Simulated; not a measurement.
Pair distribution function (Ga-N) of GaN (wurtzite), cell Ga48N48, begun in the crystal structure, held near 4 GPa [in the run: it stayed crystalline; mean temperature 295 K (target 300 K); density 6.01 g/cm³; Γ point only, which a denser mesh shifts by 0.2 GPa in pressure and 0.02 eV/Å in forces], from MD at 295 K. All values below come from PBE (plane waves, PAW). Volume per atom 11.56 Å³, mean pressure 3.9 GPa.

| r (Å) | g(r) |
|---|---|
| 1.18 | 0.00 |
| 1.22 | 0.00 |
| 1.26 | 0.00 |
| 1.30 | 0.00 |
| 1.34 | 0.00 |
| 1.38 | 0.00 |
| 1.42 | 0.00 |
| 1.46 | 0.00 |
| 1.50 | 0.00 |
| 1.54 | 0.00 |
| 1.58 | 0.00 |
| 1.62 | 0.00 |
| 1.66 | 0.00 |
| 1.70 | 0.00 |
| 1.74 | 0.00 |
| 1.78 | 0.00 |
| 1.82 | 0.11 |
| 1.86 | 1.53 |
| 1.90 | 8.01 |
| 1.94 | 15.5 |
| 1.98 | 14.3 |
| 2.02 | 6.50 |
| 2.06 | 1.72 |
| 2.10 | 0.29 |
| 2.14 | 0.03 |
| 2.18 | 0.00 |
| 2.22 | 0.00 |
| 2.26 | 0.00 |
| 2.30 | 0.00 |
| 2.34 | 0.00 |
| 2.38 | 0.00 |
| 2.42 | 0.00 |
| 2.46 | 0.00 |
| 2.50 | 0.00 |
| 2.54 | 0.00 |
| 2.58 | 0.00 |
| 2.62 | 0.00 |
| 2.66 | 0.00 |
| 2.70 | 0.00 |
| 2.74 | 0.00 |
| 2.78 | 0.00 |
| 2.82 | 0.00 |
| 2.86 | 0.00 |
| 2.90 | 0.00 |
| 2.94 | 0.00 |
| 2.98 | 0.00 |
| 3.02 | 0.01 |
| 3.06 | 0.05 |
| 3.10 | 0.17 |
| 3.14 | 0.38 |
| 3.18 | 0.64 |
| 3.22 | 0.90 |
| 3.26 | 0.91 |
| 3.30 | 0.70 |
| 3.34 | 0.38 |
| 3.38 | 0.17 |
| 3.42 | 0.05 |
| 3.46 | 0.01 |
| 3.50 | 0.03 |
| 3.54 | 0.14 |
| 3.58 | 0.50 |
| 3.62 | 1.35 |
| 3.66 | 2.86 |
| 3.70 | 4.67 |
| 3.74 | 6.03 |
| 3.78 | 5.75 |
| 3.82 | 4.27 |
| 3.86 | 2.35 |
| 3.90 | 1.00 |
| 3.94 | 0.33 |
| 3.98 | 0.07 |
| 4.02 | 0.01 |
| 4.06 | 0.00 |
| 4.10 | 0.00 |
| 4.14 | 0.00 |
| 4.18 | 0.00 |
| 4.22 | 0.00 |
| 4.26 | 0.00 |
| 4.30 | 0.01 |
| 4.34 | 0.04 |
| 4.38 | 0.17 |
| 4.42 | 0.52 |
| 4.46 | 1.20 |
| 4.50 | 2.09 |
| 4.54 | 2.79 |
| 4.58 | 2.76 |
| 4.62 | 2.00 |
| 4.66 | 1.12 |
| 4.70 | 0.45 |
| 4.74 | 0.26 |

Task: Read off where the first shell ends and the number of neighbours in it.

Result: g is nil from 2.2 to 3.0 Å, so any cut there serves; 4.0 N round each Ga and 4.0 Ga round each N in the shell, from n = 4πρ∫r²g(r)dr.
